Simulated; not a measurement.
GeS2 (P4₂/nmc, No. 137, 6 atoms in the cell; start mp-1071032): smallest direct gap on the k points sampled by level of theory

No measured value is used here.

| level (code) | value (eV) | cell (Å³/atom) |
|---|---|---|
| LDA | 1.02 | 21.96 |
| PBEsol | 1.24 | 22.23 |
| PBEsol+SOC | 1.12 | 21.96 |
| dielectric-dependent PBEsol hybrid | 2.19 | 21.96 |
| HSE06+SOC | 2.30 | 21.96 |

At these levels the smallest gap is indirect and lower: LDA 0.83, PBEsol 1.01, PBEsol+SOC 0.95, dielectric-dependent PBEsol hybrid 2.04, HSE06+SOC 2.18 eV. Computed values are for a static lattice. Spin–orbit coupling is included only where a level's name says +SOC; with heavier elements it mostly lowers gaps and can invert bands.  Values are at the PBE-D3(BJ) cell; PBEsol at the level's own relaxed cell. Cutoffs and k meshes differ between the levels. The program's density-functional and Hartree–Fock values are scalar-relativistic unless marked +SOC, with PAW data made under PBE.

A start named mp-… is a Materials Project structure, which need not be a measured phase.

The program is a quantum-chemistry and plane-wave code.
